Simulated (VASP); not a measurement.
**Cu3Au: energy against volume**

Cu3Au (L1_2, Pm-3m, 12.805 Å³/atom and stress up to 0.07 GPa in the relaxed cell, cube axes along x, y and z) under an equal strain ε along all three axes. PBEsol in VASP (plane waves, PAW), 480 eV, 12×12×12 Γ-centred mesh, Methfessel-Paxton smearing 0.10 eV; ions are relaxed, or left where forces stay under 0.02 eV/Å, within the symmetry of each cell.

Here V stands for volume and E for E less E0.

| volume (Å³/atom) | E less E0 (meV/atom) | pressure (GPa) |
|---|---|---|
| 11.6871 | ? | ? |
| 12.0523 | 28.52 | 12.13 |
| 12.2377 | 16.04 | 8.76 |
| 12.4250 | 7.27 | 5.64 |
| 12.6142 | 2.00 | 2.74 |
| 12.8053 | 0.00 | 0.07 |
| 12.9983 | 1.06 | -2.38 |
| 13.1933 | 5.02 | -4.64 |
| 13.3902 | 11.70 | -6.71 |
| 13.5891 | 20.90 | -8.60 |

The 9 complete rows are fitted with the third-order Birch-Murnaghan form, a cubic in V^(-2/3), E against V. With u = V^(-2/3) - 0.183, the rows have u = 0.007233, 0.005307, 0.003410, 0.001541, -0.000299, -0.002112, -0.003899, -0.005659, -0.007394. Least squares gives E = 0.105 + 512.22·u + 461103·u² + 1546471·u³. Residuals (row less fit): 0.002, -0.001, -0.005, 0.005, 0.007, -0.005, -0.006, 0.007, -0.002; standard error 0.007 (degrees of freedom: 5). Its minimum lies at u = -0.000557, so V0 = (0.182443)^(-3/2) = 12.83. There d²E/du² = 917000 and d³E/du³ = 9279000, so B0 = (4/9) × 12.83^(-7/3) × 917000 × 0.160218 = 169 GPa (the last factor turns the table's units into GPa), and B0' = 4 + (2/3) × 0.182443 × (9279000)/917000 = 5.2. B0' rests on the cubic coefficient alone and has a standard error of 0.1 from these residuals.

Q: Predict the withheld E at V = 11.6871 from the fit, and compare with the calculation.

A: u = 0.011176, so E = 0.105 + 512.22 × 0.011176 + 461103 × 0.011176² + 1546471 × 0.011176³ = 65.581 meV/atom. The calculation gives 65.41 meV/atom, 0.171 meV/atom below the prediction (0.3 % of the range of E in the table). The row lies outside the fitted rows, so this is an extrapolation. From the scatter of the fitted rows alone, a prediction at this place has a standard error of 0.032 meV/atom, so the miss is 5.3 times that.

In a metal these values are sensitive to mesh and smearing; energies are taken to zero smearing, stresses follow the free energy. Spin-orbit coupling is left out, which can shift these values for the heavy elements here. Other structures, which can take over under pressure, weren't tried. The same form fitted to the pressure column gives B0' = 5.2; series where the two differ by over 0.4 aren't shown. Rows are the converged runs of the series near zero and its far end, less any whose ions stayed unrelaxed beside relaxed ones; series whose fitted rows scatter by over a few per cent of the range, as at a crossing or softening among them, aren't shown in this form.
